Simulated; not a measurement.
**rock-salt ZrN (1 1 0) on antifluorite Mg2Si (1 1 0) (film strained to the substrate, started from cuts of the bulks and a machine-learned relaxation; slabs Mg12Si6 and N12Zr12, both on their formulas)**

A periodic stack without vacuum, rock-salt ZrN (1 1 0) on antifluorite Mg2Si (1 1 0) (film strained to the substrate, started from cuts of the bulks and a machine-learned relaxation; slabs Mg12Si6 and N12Zr12, both on their formulas): substrate slab Mg12Si6, film N12Zr12, surface cells [[0, -1], [1, -1]] and [[1, 0], [1, 2]], film strained by -2.1 and -2.1 %, outermost planes MgSi/MgSi and NZr/NZr as cut, which need not be the usual terminations.

The start was prepared with a machine-learned potential, and the result is one local minimum, with the in-plane cell held and forces under 0.04 eV/Å; the film can end far from its bulk form.

Computed with PBE (plane waves to 420 eV, PAW). Scalar-relativistic, without spin–orbit coupling; the runs are not spin-polarised; PBE gaps are too small against experiment. Its k-point mesh 7×4×1, Fermi–Dirac width 0.05 eV. The barriers are those from the metal ZrN into Mg2Si, whose bulk PBE gap is only 0.22 eV. The Mg2Si slab is six atomic planes thick and thicker ones were not tried, so barriers this small are rough, and which of the two is larger is not settled.

- interface area = 28.6 Å²
- period = 23.72 Å
- heights between the nearest atoms of the two slabs at the two interfaces = 2.14 and 2.14 Å
- Mg–Zr contacts across the interfaces within 1.22 times the sum of covalent radii = 8, mean 3.13 Å
- Mg–N contacts across the interfaces within 1.22 times the sum of covalent radii = 4, mean 2.15 Å
- Si–Zr contacts across the interfaces within 1.22 times the sum of covalent radii = 4, mean 2.82 Å
- hole barrier (PBE) = 0.14 eV
- electron barrier (PBE) = 0.08 eV

```
Mg2Zr2N2Si
1.0
    4.49942    -0.00004     0.03487
    4.49894     6.36284     0.10113
   -0.18414     1.30811    23.73541
Mg Si N Zr
12 6 12 12
Direct
  0.20318   0.14185   0.13940
  0.67290   0.17243   0.04227
  0.18152   0.66318   0.04220
  0.69872   0.64613   0.13930
  0.24699   0.09777   0.32862
  0.72202   0.12286   0.23274
  0.22407   0.62080   0.23276
  0.74515   0.59962   0.32863
  0.29640   0.04802   0.51930
  0.76696   0.07763   0.42209
  0.27150   0.57325   0.42190
  0.78804   0.55682   0.51894
  0.95005   0.89493   0.13613
  0.92935   0.41565   0.04902
  0.99552   0.84926   0.32666
  0.97364   0.37121   0.23472
  0.04239   0.80223   0.51234
  0.02004   0.32461   0.42521
  0.82548   0.51914   0.60934
  0.31634   0.02836   0.61022
  0.58735   0.25743   0.67644
  0.08755   0.75709   0.67481
  0.35459   0.99018   0.74647
  0.85508   0.48981   0.74582
  0.12152   0.72328   0.81555
  0.62212   0.22276   0.81485
  0.88942   0.45557   0.88652
  0.38912   0.95575   0.88491
  0.66003   0.18488   0.95146
  0.15095   0.69404   0.95178
  0.08625   0.25841   0.67506
  0.58701   0.75771   0.67446
  0.31856   0.52669   0.61077
  0.82420   0.01968   0.61097
  0.62383   0.72101   0.81650
  0.12138   0.22354   0.81713
  0.85532   0.98942   0.74422
  0.35288   0.49195   0.74484
  0.15246   0.19337   0.95061
  0.65773   0.68655   0.95031
  0.38966   0.45528   0.88688
  0.88989   0.95511   0.88634
```
